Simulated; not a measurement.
```
CELL_PARAMETERS angstrom
      4.69647     0.00000     0.00000
      0.00000     4.69647     0.00000
      0.00000     0.00000    58.32715
ATOMIC_POSITIONS crystal
  Mg 0.00000 0.00000 0.00092
  Te 0.50000 0.00000 0.02807
  Mg 0.50000 0.50000 0.05520
  Te 0.00000 0.50000 0.08234
  Mg 0.00000 0.00000 0.10948
  Te 0.50000 0.00000 0.13661
  Mg 0.50000 0.50000 0.16375
  Te 0.00000 0.50000 0.19089
  Mg 0.00000 0.00000 0.21803
  Te 0.50000 0.00000 0.24517
  Mg 0.50000 0.50000 0.27230
  Te 0.00000 0.50000 0.29944
  Mg 0.00000 0.00000 0.32658
  Te 0.50000 0.00000 0.35353
  Cd 0.50000 0.50000 0.38186
  Te 0.00000 0.50000 0.41005
  Cd 0.00000 0.00000 0.43825
  Te 0.50000 0.00000 0.46645
  Cd 0.50000 0.50000 0.49466
  Te 0.00000 0.50000 0.52285
  Cd 0.00000 0.00000 0.55104
  Te 0.50000 0.00000 0.57922
  Cd 0.50000 0.50000 0.60741
  Te 0.00000 0.50000 0.63558
  Cd 0.00000 0.00000 0.66375
  Te 0.50000 0.00000 0.69193
  Cd 0.50000 0.50000 0.72010
  Te 0.00000 0.50000 0.74828
  Cd 0.00000 0.00000 0.77647
  Te 0.50000 0.00000 0.80466
  Cd 0.50000 0.50000 0.83285
  Te 0.00000 0.50000 0.86106
  Cd 0.00000 0.00000 0.88926
  Te 0.50000 0.00000 0.91746
  Cd 0.50000 0.50000 0.94565
  Te 0.00000 0.50000 0.97397
```

Levels used, each named beside its values: PBE (plane waves to 420 eV, PAW); HSE06 (plane waves to 420 eV, PAW). Geometries and values that name no level are of the first. Spin–orbit coupling is left out; with elements this heavy it can move edges by tenths of an eV. Its k-point mesh 5×5×1, Fermi–Dirac width 0.01 eV. HSE06 ran on meshes of its own (4×4×3); its edges and gaps are taken over the mesh and over extra points off it, mostly where PBE has its edges.

Q: This cell holds two materials in layers. Name them, and give its gap and band alignment.

A: A (001) superlattice of 7 double layers of MgTe and 11 of CdTe (both in the zinc blende type), in-plane lattice that of InSb; the cell holds Mg7Te18Cd11 (MgTe held in this type, which need not be the stable form). Offsets are the edge of CdTe less that of MgTe.
- strain of bulk MgTe held on this lattice, in plane and along the normal = +2.02 %, then -2.78 %
- strain of bulk CdTe held on this lattice, in plane and along the normal = +0.37 %, then -0.44 %
- PBE gap of the superlattice over the mesh and listed points off it = 0.81 eV
- valence offset, CdTe less MgTe (PBE) = +0.47 eV
- conduction offset, CdTe less MgTe (PBE) = -1.15 eV
- alignment (PBE) = type I (straddling)
- valence offset, CdTe less MgTe (HSE06 edges on the PBE line-up) = +0.53 eV
- conduction offset, CdTe less MgTe (HSE06 edges on the PBE line-up) = -1.09 eV
- alignment (HSE06 edges on the PBE line-up) = type I (straddling)
